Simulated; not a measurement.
By PBEsol, the system below comes out a metal.

A figure of merit of an interconnect metal is its ballistic conductance per area.

Consider antimony in a simple cubic structure (one atom per cell, here strained), not its stable layered A7 structure, which is a semimetal.

```
Sb
1.0
    4.36050     0.00000     0.00000
   -2.18025     3.77630     0.00000
    2.18025     1.25877     1.72676
Sb
1
Direct
  0.00000   0.00000   0.00000
```

The cell is strained (lengths along the current scaled by 0.97, ions clamped).

The current flows along the normal of the first two printed cell vectors, the (111) (indices of the unstrained crystal) plane of the conventional cell. No spin-orbit coupling; the value is a mean over 0.1 eV about the Fermi level.

Problem. State the ballistic conductance per area according to the program with PBEsol.

Solution. 1.2 × 10¹⁵ S/m² for both spins.
